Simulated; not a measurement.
Results of PBE0 (PAW) for cubic perovskite BaZrO3.

Numerical settings: plane-wave cutoff 460 eV, 6×6×6 k mesh, Fermi–Dirac smearing 0.01 eV, scalar-relativistic PAW data made under PBE.

Response to compression and expansion:

```csv
V (Å³/atom),P (GPa),direct gap at Γ (eV),smallest gap on the k mesh (eV)
13.988,9.62,5.803,5.603
14.356,4.54,5.769,5.537
14.805,-0.80,5.720,5.455
15.093,-3.80,5.684,5.402
15.461,-7.20,5.635,5.335
```

The fundamental gap (5.47 eV at the equilibrium volume, on the SCF mesh) lies elsewhere than Γ–Γ.

Measured, for comparison: band gap 5.3 eV (temperature not stated, not corrected to a static lattice, first of three measured values (5.3, 4.86, 4.8); as tabulated in Lindman et al. (2015), arXiv:1503.06612).

Spin–orbit coupling is not included.

The program is a code for electronic structure.
